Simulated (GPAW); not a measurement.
**Do energy and pressure agree? Two volumes of Ga (Cm, 4 atoms in the cell)**

```xyz
4
Lattice="2.2487 -3.8108 0.0000 2.2487 3.8108 0.0000 0.0000 0.0000 4.5073" Properties=species:S:1:pos:R:3 pbc="T T T"
Ga     2.2487     2.6302     4.1923
Ga     2.2487     1.1806     1.8886
Ga     2.2487    -1.1806     2.6188
Ga     2.2487    -2.6302     0.3651
```

Computed with PBEsol, GPAW PAW datasets PBEsol (made by gpaw-setup) (plane waves; GPAW).

Settings: mode = pw; ecut = 1320 eV; xc = PBEsol; kpts = 3 3 3; mesh shift (steps) = 0 0 0; occupations.name = methfessel-paxton; occupations.width = 0.1 eV; occupations.order = 0; nbands = -4; convergence.density = 1e-05 e/electron. This cutoff ends a ladder whose last two steps agree within 1 meV/atom. The k-mesh is coarse for a metal, so the pressures, the energy difference and the modulus hold for this mesh and aren't converged values for gallium.

The second cell is the first with its lattice scaled by 0.98, at the same fractional positions.

The starting cell has typed, rounded lattice constants, without a prior relaxation at this level. Its lattice was rescaled by up to half a per cent. One atom was moved a little off its site on purpose.

| cell | volume (Å³/atom) | pressure (GPa) | F less the first cell's (meV/atom) |
|---|---|---|---|
| first | 19.3128 | 0.46 | 0.00 |
| second | 18.1770 | 4.82 | ? |

**Question.** Estimate the energy of the second cell from the pressures, and the bulk modulus between the two volumes.

**Answer.** With P = −dF/dV, the trapezoid gives ΔF ≈ −(P₁ + P₂)/2 · ΔV = −(2.640 GPa) · (-1.1358 Å³) = 18.72 meV/atom (1 eV/Å³ = 160.22 GPa). The modulus at fixed fractional positions is B = −ΔP/Δln V = 72 GPa, a mean over the interval; zero pressure lies outside it, so this is not the modulus at equilibrium. P(V) is curved, so the trapezoid lies high by about |ΔV|³·B·(1 + B′)/(12·V̄²) = 0.78 meV/atom for an assumed B′ = 4, which leaves 17.94 meV/atom. The runs gave 17.64 meV/atom, a miss of 0.30 meV/atom. Cases were kept where this miss is small, so the page shows the method and is no test of it.

Left out of this page: 15 runs of the series outside the window shown, repeating another row's setting, or not comparable.
